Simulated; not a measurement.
A free zigzag chain of Ga atoms, off equilibrium:

```yaml
crystal:
  lattice:
    - [12.50000, 0.00000, 0.00000]
    - [0.00000, 11.00000, 0.00000]
    - [0.00000, 0.00000, 4.42000]
  atoms:
    - { symbol: Ga, position: [0.44280, 0.50000, 0.00000] }
    - { symbol: Ga, position: [0.55720, 0.50000, 0.50000] }
```

Level of theory: PBE (plane waves to 420 eV, PAW). Mesh 1×1×68. No spin polarisation, so a magnetic state wasn't tested. One-dimensional cell, images about 11 Å apart. A hypothetical model. Fermi–Dirac width 0.02 eV.

**Question.** What forces act on the atoms (eV/Å, in the order given)?

**Answer.** 
| atom | Fx | Fy | Fz |
|---|---|---|---|
| Ga1 | 0.305 | 0.000 | 0.000 |
| Ga2 | -0.305 | 0.000 | 0.000 |
